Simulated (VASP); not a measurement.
**GaN: energy against the displacement of an atom**

GaN (wurtzite, P6_3mc, 11.115 Å³/atom and stress up to 0.24 GPa in the relaxed cell, c along z) under a displacement u of the N atom at (1.580, 0.912, 1.939) Å, one of 4 in the cell, and of all its periodic images, along (1, 0, 0). LDA in VASP (plane waves, PAW), 600 eV, 12×12×6 Γ-centred mesh, Gaussian smearing 0.05 eV; the cell and the other atoms are held.

Here q stands for square of the displacement and y for E less E0.

```csv
square of the displacement (Å²),E less E0 (meV/cell)
0.0000,0.0
0.0004,2.8
0.0016,11.4
0.0049,34.9
0.0324,?
```

Taking a straight line for y over the 4 complete rows: Means: q 0.0017250, y 12.27. About the means, the sum of products is 0.10567 and the sum of squares of q is 1.4827e-5; the slope is their ratio. Least squares gives y = -0.02 + 7127·q. Residuals (row less fit): 0.02, -0.03, 0.02, 0.00; standard error 0.03 (degrees of freedom: 2). A mirror plane normal to the displacement makes the energy the same for u and −u. Twice the slope is the force constant of this zone-centre displacement, 14.25 ± 0.01 eV/Å².

Q: Estimate the missing y (q = 0.0324); what did the run itself give?

A: y = -0.02 + 7127 × 0.0324 = 230.89 meV/cell. The calculation gives 236.0 meV/cell, 5.11 meV/cell above the prediction (2.2 % of the range of y in the table). The row lies outside the fitted rows, so this is an extrapolation. The scatter of the fitted rows lies at the last printed digit.

A polynomial of degree 2 through the 6 other runs of the series gives 236.0 there, so most of the miss is curvature that the fit leaves out. Rows are the converged runs of the series near zero and its far end, less any whose ions stayed unrelaxed beside relaxed ones; series whose fitted rows scatter by over a few per cent of the range, as at a crossing or softening among them, aren't shown in this form. Most that stay on the fit to the last digits aren't either.
